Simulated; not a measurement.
The complex Os vacancy + H interstitial in hcp Os (the Os site; off centre in the vacancy) and its isolated parts, neutral cells.

Calculation: PBE, PAW (plane waves to 420 eV). Set-up: 48-site cell; 4×4×4 shifted k-points; energies good to tenths of an eV; the relaxation kept the symmetry of the starting site; flagged in the runs: for some of the defects a host that isn't quite at rest in this cell.

| defect | charge | E_f, elements as references (eV) |
|---|---|---|
| Os vacancy | 0 | 3.06 |
| H interstitial [started at void with 6Os nearest] | 0 | 0.85 |

Question: Is the complex bound, and by how much?

Answer: The complex has E_f = 3.11 eV: 3.06 + 0.85 − (3.11) = 0.80 eV, bound.
